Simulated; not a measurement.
**A computed series for Nb: response to strain**

Start from Nb in the bcc (W type) structure (space group Im-3m, No. 229; relaxed with 0.1 eV smearing).

```yaml
crystal:
  lattice:
    - [-1.65574, 1.65574, 1.65574]
    - [1.65574, -1.65574, 1.65574]
    - [1.65574, 1.65574, -1.65574]
  atoms:
    - { symbol: Nb, position: [0.00000, 0.00000, 0.00000] }
```

Cartesian axes are those of the cell as printed.

Strains are applied to the cell and any free atomic positions relax.

Calculations: plane-wave PAW DFT at the PBE level (unnamed code 420 eV), scalar-relativistic without spin-orbit coupling.

Notes on the quantities. energy relative to the base: free energy F.

| uniaxial strain ε_zz (%) | energy relative to the base (meV/atom) |
|---|---|
| 0 | 0.0 |
| 0.5 | ? |
| 1 | 1.4 |
| 1.5 | 3.0 |
| 2 | 5.3 |
| 2.5 | 8.3 |
| 3 | 11.8 |

Fit ΔE = Aε² + Bε³ (ε in %) to the rows shown and predict the withheld row.

Least squares on the printed values gives A = 1.37 and B = -0.021 meV/atom (largest residual 0.0 meV/atom); this predicts 0.3 meV/atom, and the run gives 0.3 meV/atom, in agreement.

No phonon test of stability was made. The final runs are not spin-polarised.
